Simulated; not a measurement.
Calculation: PBE (plane waves to 420 eV, PAW).

Planar average of the electrostatic potential across the slab, in eV from the Fermi level, for Ni on the 1x1 (0001) surface of hcp Ti, one in a 2x2 cell, started at the site 'bridge Ti-Ti (span 2.9 Å)':

| z (Å) | V (eV) |
|---|---|
| 5.20 | 4.35 |
| 5.49 | 4.35 |
| 5.78 | 4.34 |
| 6.07 | 4.33 |
| 6.36 | 4.31 |
| 6.64 | 4.28 |
| 6.93 | 4.21 |
| 7.22 | 4.08 |
| 7.51 | 3.84 |
| 7.80 | 3.40 |
| 8.09 | 2.59 |
| 8.38 | 1.16 |
| 8.67 | -1.40 |
| 8.96 | -6.21 |
| 9.24 | -10.75 |
| 9.53 | -12.78 |
| 9.82 | -11.99 |
| 10.11 | -8.55 |
| 10.40 | -3.77 |
| 10.69 | -1.41 |
| 10.98 | -3.47 |
| 11.27 | -8.20 |
| 11.56 | -11.74 |
| 11.84 | -12.60 |
| 12.13 | -10.58 |
| 12.42 | -5.99 |
| 12.71 | -1.36 |
| 13.00 | 0.06 |
| 13.29 | -1.48 |
| 13.58 | -6.17 |
| 13.87 | -10.70 |
| 14.16 | -12.63 |
| 14.44 | -11.69 |
| 14.73 | -8.05 |
| 15.02 | -3.24 |
| 15.31 | -1.10 |
| 15.60 | -3.09 |
| 15.89 | -7.86 |
| 16.18 | -11.66 |
| 16.47 | -12.82 |
| 16.76 | -11.16 |
| 17.04 | -6.95 |
| 17.33 | -2.55 |
| 17.62 | -1.26 |
| 17.91 | -1.24 |
| 18.20 | -0.78 |
| 18.49 | 0.55 |
| 18.78 | 2.31 |
| 19.07 | 3.39 |
| 19.36 | 3.77 |
| 19.64 | 3.95 |
| 19.93 | 4.04 |
| 20.22 | 4.08 |
| 20.51 | 4.11 |
| 20.80 | 4.12 |
| 21.09 | 4.12 |
| 21.38 | 4.12 |
| 21.67 | 4.13 |
| 21.96 | 4.13 |
| 22.24 | 4.13 |
| 22.53 | 4.13 |

Set-up: 17 atoms, 6.8 Å thick at the start under the adsorbate (thin: gaps and levels are the slab's own); mesh 6x6x1; 0.1 eV smearing; dipole correction on; 8 atoms held, the rest relaxed; held to the start's symmetry, so lower structures may exist; spin-polarised, no spin-orbit, no U, no dispersion correction. At the end it is bonded to 3 Ti. In PBE it is, or lies within 0.03 eV of, the lowest of the starts that converged.

The vacuum level lies 4.13 eV above the Fermi level over the top face and 4.35 eV above it under the bottom face.
